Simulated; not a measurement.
Yb: response to strain

The reference is Yb in the fcc (Cu type) structure (space group Fm-3m, No. 225; a = 5.069 Å). Axes: x, y, z lie along the cube axes.

Strains are applied to the cell and any free atomic positions relax; under biaxial strain the out-of-plane vector relaxes too; under stress the whole cell relaxes.

Calculations: PBEsol (PAW, no SOC).

Notes on the quantities. pressure: mean of the normal stresses, compression positive; energy relative to the base: free energy F.

```csv
case,volume per atom,space group,pressure,energy relative to the base
base,32.57 Å³,Fm-3m (No. 225),0.0 GPa,0 meV/atom
"biaxial strain −2.00 %, plane normal [001], relaxed out of plane",32.11 Å³,I4/mmm (No. 139),0.3 GPa,+1.4 meV/atom
"biaxial strain −4.66 %, plane normal [110], relaxed out of plane",30.29 Å³,Immm (No. 71),1.7 GPa,+23 meV/atom
"biaxial strain −1.34 %, plane normal [110], relaxed out of plane",31.85 Å³,Immm (No. 71),0.5 GPa,+1.9 meV/atom
"biaxial strain +1.48 %, plane normal [111], relaxed out of plane",33.47 Å³,R-3m (No. 166),-0.5 GPa,+2.5 meV/atom
isotropic strain −0.96 %,31.64 Å³,Fm-3m (No. 225),0.6 GPa,+1.8 meV/atom
uniaxial strain ε_xx = +3.86 %,33.82 Å³,I4/mmm (No. 139),-0.8 GPa,+3.8 meV/atom
uniaxial strain ε_yy = −2.84 %,31.64 Å³,I4/mmm (No. 139),0.6 GPa,+1.8 meV/atom
uniaxial strain ε_yy = −0.80 %,32.30 Å³,I4/mmm (No. 139),0.2 GPa,+0.1 meV/atom
"uniaxial stress, 5 GPa tension along z",35.59 Å³,I4/mmm (No. 139),–,+85 meV/atom
```

The state of the 4f shell was not checked for lower solutions. Beyond what the load breaks, stability against distortions was not tested. Seeded moments were not kept for the base. All final runs are without spin polarisation. Under uniaxial stress, 5 GPa tension along z the cell stretches far along z, well beyond the small strains of the other rows; it is a strongly elongated form of the fcc cell.
